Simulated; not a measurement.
# AlOs: 6 layers

The parent structure is AlOs in the CsCl type structure (space group Pm-3m, No. 221; a = 2.9928 Å; a cell from a computed database, its experimental status unchecked). Axes: x, y, z lie along the cube axes.

It is then changed as follows: a free-standing slab of 6 layers (12 atoms, 2 a layer) is cut normal to [110], with 15 Å of vacuum and the in-plane cell held at bulk.

Method: PBEsol/PAW, no spin-orbit coupling. Γ-centred 15×11×1 mesh, Fermi–Dirac width 0.05 eV, for the changed cell.

```csv
quantity,base,changed,shift
shortest interatomic distance,2.592 Å,2.563 Å,-0.029 Å
band gap,zero,zero,–
excess energy per area of both faces (slab less bulk energy over the cell's area: twice a surface energy) (uncertain by up to 0.2 J/m²),–,5.4 J/m²,–
thickness between the outermost nuclei,–,10.74 Å,–
```

Cost of the whole job for the changed cell (relaxation, final SCF and bands): around 7 core-minutes (rough).

The excess energy carries the mismatch between the slab's and the bulk's meshes. No phonon test of stability was made. All final runs are without spin polarisation.
